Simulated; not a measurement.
# HF on the 1x1 (0001) surface of hcp Ru, one in a 2x2 cell, started at the site 'hollow Ru-Ru-Ru'

The numbers are results of PBE with D3(BJ) dispersion (plane waves to 420 eV, PAW), not measurements.

Set-up: 18 atoms, 6.3 Å thick at the start under the adsorbate (thin: gaps and levels are the slab's own); mesh 6x6x1; 0.1 eV smearing; dipole correction on; 8 atoms held, the rest relaxed; no symmetry held; no spin, no spin-orbit, no U. At the end no host atom lies within bonding distance. In D3-corrected PBE it is, or lies within 0.03 eV of, the lowest of the starts that converged.

| Quantity | Value |
|---|---|
| adsorption energy against HF(g) | -0.28 eV |
| work function of the top face | 5.44 eV |
| change of the work function | 0.45 eV |
| change of the step from the bottom to the top vacuum level, against the clean slab | 0.45 eV |
| energy released by relaxation | 0.16 eV |
| height of the binding atom over the mean of the host atoms within 0.3 Å of the top one | 4.833 bohr |
| nearest host atoms of the binding atom | Ru at 2.58 Å, Ru at 3.51 Å, Ru at 3.52 Å |
| largest move of a host atom | 0.04 Å |
| note | in the relaxation the adsorbate left its starting site by 1.2 Å |
| cost | very roughly 26 core-minutes |

A negative adsorption energy means that the adsorbate is more stable on the surface than in its reference.
